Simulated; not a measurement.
Start of a relaxation of (ZnS)5/(CdS)5 wurtzite (11-20) superlattice on CdS (ZnS held in this type, which need not be the stable form):

```xyz
40
Lattice="7.2681 0.0000 0.0000 0.0000 6.8289 0.0000 0.0000 0.0000 19.4897" Properties=species:S:1:pos:R:3 pbc="T T T"
Zn     0.0000     0.0000     0.0000
S      0.0000     2.5677     0.0000
Zn     4.8454     3.4144     0.0000
S      4.8454     5.9821     0.0000
Zn     3.6340     0.0000     1.7997
S      3.6340     2.5677     1.7997
Zn     1.2113     3.4144     1.7997
S      1.2113     5.9821     1.7997
Zn     0.0000     0.0000     3.5994
S      0.0000     2.5677     3.5994
Zn     4.8454     3.4144     3.5994
S      4.8454     5.9821     3.5994
Zn     3.6340     0.0000     5.3991
S      3.6340     2.5677     5.3991
Zn     1.2113     3.4144     5.3991
S      1.2113     5.9821     5.3991
Zn     0.0000     0.0000     7.1988
S      0.0000     2.5677     7.1988
Zn     4.8454     3.4144     7.1988
S      4.8454     5.9821     7.1988
Cd     3.6340     0.0000     9.1478
S      3.6340     2.5677     9.1478
Cd     1.2113     3.4144     9.1478
S      1.2113     5.9821     9.1478
Cd     0.0000     0.0000    11.2460
S      0.0000     2.5677    11.2460
Cd     4.8454     3.4144    11.2460
S      4.8454     5.9821    11.2460
Cd     3.6340     0.0000    13.3443
S      3.6340     2.5677    13.3443
Cd     1.2113     3.4144    13.3443
S      1.2113     5.9821    13.3443
Cd     0.0000     0.0000    15.4425
S      0.0000     2.5677    15.4425
Cd     4.8454     3.4144    15.4425
S      4.8454     5.9821    15.4425
Cd     3.6340     0.0000    17.5407
S      3.6340     2.5677    17.5407
Cd     1.2113     3.4144    17.5407
S      1.2113     5.9821    17.5407
```

Level of theory: PBE (plane waves to 420 eV, PAW). Scalar-relativistic, without spin–orbit coupling. Its k-point mesh 4×4×2, Fermi–Dirac width 0.01 eV.

Held fixed: cell quantities a, b, angles; free forces relaxed under 0.02 eV/Å.

Problem. What does it relax into, and how much energy is released?

Solution. The energy falls by 0.696 eV, and the end has space group Pmc2_1, which the start had and the run cannot lower.

```xyz
40
Lattice="7.2681 0.0000 0.0000 0.0000 6.8289 0.0000 0.0000 0.0000 19.6019" Properties=species:S:1:pos:R:3 pbc="T T T"
Zn    -0.0222    -0.0175    -0.0199
S     -0.1391     2.4559     0.0000
Zn     4.8676     3.3970    -0.0199
S      4.9845     5.8703     0.0000
Zn     3.6519    -0.0604     1.7921
S      3.5385     2.4712     1.7729
Zn     1.1935     3.3541     1.7921
S      1.3069     5.8857     1.7729
Zn     0.0267    -0.0691     3.6201
S     -0.0879     2.4678     3.6201
Zn     4.8187     3.3453     3.6201
S      4.9333     5.8823     3.6201
Zn     3.6519    -0.0604     5.4482
S      3.5385     2.4712     5.4674
Zn     1.1935     3.3541     5.4482
S      1.3069     5.8857     5.4674
Zn    -0.0222    -0.0175     7.2602
S     -0.1391     2.4559     7.2402
Zn     4.8676     3.3970     7.2602
S      4.9845     5.8703     7.2402
Cd     3.6392     0.0530     9.2058
S      3.6756     2.6543     9.1815
Cd     1.2062     3.4674     9.2058
S      1.1698     6.0687     9.1815
Cd    -0.0121     0.0703    11.3124
S      0.0177     2.6461    11.3287
Cd     4.8575     3.4848    11.3124
S      4.8277     6.0606    11.3287
Cd     3.6191     0.0802    13.4211
S      3.6492     2.6517    13.4211
Cd     1.2263     3.4947    13.4211
S      1.1962     6.0662    13.4211
Cd    -0.0121     0.0703    15.5298
S      0.0177     2.6461    15.5135
Cd     4.8575     3.4848    15.5298
S      4.8277     6.0606    15.5135
Cd     3.6392     0.0530    17.6363
S      3.6756     2.6543    17.6606
Cd     1.2062     3.4674    17.6363
S      1.1698     6.0687    17.6606
```
